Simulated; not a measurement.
Functionals compared on a slab of composition Si4I (10 atoms a cell, 15.2 Å from the lowest to the highest atom), built from the crystal Si of space group 227, at the in-plane lattice given, in the program (plane waves, PAW). The structure was relaxed with PBE; the other rows are single points on it. Cutoff 420 eV (500 eV for r2SCAN). All three functionals used the mesh 6x6x1.

End structure:

```xyz
10
Lattice="3.8396 0.0000 0.0000 1.9198 3.3252 0.0000 0.0000 0.0000 32.5000" Properties=species:S:1:pos:R:3 pbc="T T T"
Si     1.9198     1.1084    10.4264
Si     3.8396     2.2168    11.2051
Si     3.8396     2.2168    13.5721
Si     0.0000     0.0000    14.3719
Si     0.0000     0.0000    16.7369
Si     1.9198     1.1084    17.5367
Si     1.9198     1.1084    19.9037
Si     3.8396     2.2168    20.6824
I      1.9198     1.1084     7.9645
I      3.8396     2.2168    23.1443
```

Model: 10-atom slab, 6x6x1 mesh, Fermi-Dirac 0.025 eV, dipole correction, all atoms relaxed; held to the start's symmetry, so lower structures may exist; no spin, no spin-orbit, no U. These notes are the PBE run's.

| functional | gap of the slab on its k-mesh (eV) | highest filled level below the top vacuum level (eV) | rough cost of the single point |
|---|---|---|---|
| PBE | 0.39 | 4.40 | – |
| r2SCAN | 0.61 | 4.63 | around 40 core-seconds (rough) |
| HSE06 | ___ | ___ | roughly 8 core-minutes |

Question: What belongs in the gaps?

Answer: 
- HSE06, gap of the slab on its k-mesh (eV): 1.02
- HSE06, highest filled level below the top vacuum level (eV): 4.95

The program is a first-principles code.
